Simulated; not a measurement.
# Convergence study of the plane-wave cutoff for VFe₃ (I4mm, 4 atoms in the cell)

```xyz
4
Lattice="-2.0335 2.0335 2.8826 2.0335 -2.0335 2.8826 2.0335 2.0335 -2.8826" Properties=species:S:1:pos:R:3 pbc="T T T"
V      0.0000     0.0000     2.9326
Fe     0.0000     2.0335     1.4413
Fe     2.0335     0.0000     1.4413
Fe     0.0000     0.0000     0.0000
```
Moments meant for the start (each program seeds them in its own way; μB, in the order of the atoms V Fe Fe Fe): 2.0 4.0 4.0 4.0.

Level of theory: LDA (PW92), default PAW files made with PBE (plane waves).

Base settings: basis.ecutwfc = 420 eV; kpoints.mp_grid.grid = 5 5 5; hamiltonian.xc = lda; hamiltonian.pseudopotentials = {kind: paw} (the program's default PAW files); magnetization.spin_polarized = true; scf.occupations.method = gaussian; scf.occupations.width = 0.1 eV.

The second cell is the first with its lattice scaled by 0.98.

The mesh stays at the base's, so the ladder's end is converged at best in this setting alone.

The first pressure column holds the program's estimate of the finite-basis (Pulay) stress, which hides part of the cutoff error; the other is without it.

Only quantities that move along the ladder and can be compared are tabulated.

The magnetic state is not the same in all runs (site moments differ, or a search went on to a lower state), so steps between rows are not convergence errors alone.

The starting cell comes from a database of computed structures (which also holds hypothetical and non-ambient phases and stackings), without a prior relaxation at this level. Its lattice was rescaled by up to half a per cent. One atom was moved a little off its site on purpose. The magnetic order is the one reached from the typed start; others were not searched systematically. The program warned that a starting moment was not kept. In the base run, with a pressure of about -21 GPa the cell is away from its equilibrium volume at this level.

Steps (basis.ecutwfc): 145 eV; 170 eV; 190 eV; 210 eV; 230 eV; 250 eV; 295 eV; 335 eV; 380 eV; 420 eV; 460 eV; 505 eV; 565 eV; 630 eV; 735 eV; 840 eV; 1010 eV.

Problem. What is the coarsest basis.ecutwfc that holds the free energy within 1 meV/atom of the last step, with all finer ones?

Solution. 565 eV; the step before is off by 1.1 meV/atom.

Problem. What is the coarsest basis.ecutwfc that holds the pressure within 0.2 GPa of the last step, with all finer ones?

Solution. 380 eV; the step before is off by 0.31 GPa.

Problem. What is the coarsest basis.ecutwfc that holds the energy of the compressed cell less the first within 2 meV/atom of the last step, with all finer ones?

Solution. 335 eV; the step before is off by 27 meV/atom.

| basis.ecutwfc | free energy less the last step's (meV/atom) | energy of the compressed cell less the first (meV/atom) | pressure (GPa) | pressure without the Pulay estimate (GPa) | largest difference of a force vector from the last step's (eV/Å) |
|---|---|---|---|---|---|
| 145 eV | 78866.17 | -688.26 | -99.61 | -3355.15 | 1.385 |
| 170 eV | 35493.83 | -279.56 | -260.70 | -1754.22 | 0.402 |
| 190 eV | 19239.64 | -208.97 | -34.69 | -1069.35 | 1.522 |
| 210 eV | 10427.57 | -277.78 | 5.20 | -648.97 | 0.674 |
| 230 eV | 5223.78 | 37.41 | -1.59 | -371.14 | 0.155 |
| 250 eV | 2627.17 | -34.65 | -7.47 | -218.89 | 0.015 |
| 295 eV | 456.15 | -43.68 | -18.52 | -67.88 | 0.047 |
| 335 eV | 81.62 | -69.57 | -20.87 | -32.27 | 0.010 |
| 380 eV | 9.17 | -70.07 | -21.15 | -22.66 | 0.000 |
| 420 eV | 2.22 | -70.21 | -21.16 | -21.32 | 0.000 |
| 460 eV | 1.46 | -70.20 | -21.16 | -21.20 | 0.000 |
| 505 eV | 1.13 | -70.21 | -21.17 | -21.19 | 0.000 |
| 565 eV | 0.87 | -70.22 | -21.17 | -21.19 | 0.000 |
| 630 eV | 0.56 | -70.23 | -21.17 | -21.20 | 0.000 |
| 735 eV | 0.19 | -70.25 | -21.18 | -21.19 | 0.000 |
| 840 eV | 0.12 | -70.26 | -21.18 | -21.18 | 0.000 |
| 1010 eV | 0.00 | -70.26 | -21.18 | -21.18 | 0.000 |

The energy difference between the two cells stays within 1 meV/atom of the last step's from 335 eV on, the total only from 565 eV on: much of the error is common to both cells and cancels.

At the lowest cutoff the pressure without the Pulay estimate lies 3330 GPa under the last step's, the usual sign of Pulay stress in an incomplete plane-wave basis.

Keys are those of the program.
